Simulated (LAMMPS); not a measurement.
Segregation of Cu to boundaries in Ni (fcc) at 0 K. Negative energies mean that Cu prefers the boundary site. The share of binding sites is taken over the sites tried, those nearest the boundary plane, so it depends on how thick a layer is counted and is only a rough guide between boundaries.

Level of theory: classical force field (static), pair style eam/alloy, file CuNi.eam.alloy; code LAMMPS.

| boundary | strongest binding | binding sites | boundary energy |
|---|---|---|---|
| Σ11 symmetric tilt [1-10] (332) | -0.08 eV | 27 % | 0.965 J/m² |
| Σ17 symmetric tilt [001] (410) | -0.25 eV | 33 % | 1.21 J/m² |
| Σ17 symmetric tilt [1-10] (223) | -0.08 eV | 27 % | 0.894 J/m² |
| Σ21 symmetric tilt [111] (4-51) | -0.12 eV | 37 % | 1.08 J/m² |
| Σ27 symmetric tilt [1-10] (552) | -0.16 eV | 33 % | 1.15 J/m² |
| Σ3 symmetric tilt [1-10] (112) | -0.11 eV | 11 % | 0.855 J/m² |
| Σ37 symmetric tilt [001] (610) | -0.25 eV | 17 % | 1.16 J/m² |
| Σ39 symmetric tilt [111] (5-72) | -0.20 eV | 43 % | 1.18 J/m² |
| Σ51 symmetric tilt [1-10] (772) | -0.09 eV | 40 % | 1.15 J/m² |
| Σ65 symmetric tilt [001] (810) | -0.26 eV | 23 % | 1.07 J/m² |
| Σ89 symmetric tilt [001] (850) | -0.16 eV | 35 % | 1.12 J/m² |
